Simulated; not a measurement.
Consider a (110) superlattice of 16 layers of GaP and 2 of InP (both in the zinc blende type), in-plane lattice that of InP; the cell holds Ga16P18In2.

All values below come from PBE (plane waves to 420 eV, PAW). Scalar-relativistic, without spin–orbit coupling; PBE gaps are too small against experiment. Its k-point mesh 6×4×1, Fermi–Dirac width 0.01 eV.

Problem. Predict its period and gap.

Solution. The period is 34.49 Å and the in-plane lattice vector is 4.215 Å. The strain of bulk GaP held on this lattice, in plane and along the normal comes out as +8.25 and +8.17 %, then -2.67 % and the PBE gap of the superlattice over the mesh and listed points off it comes out as 0.05 eV.
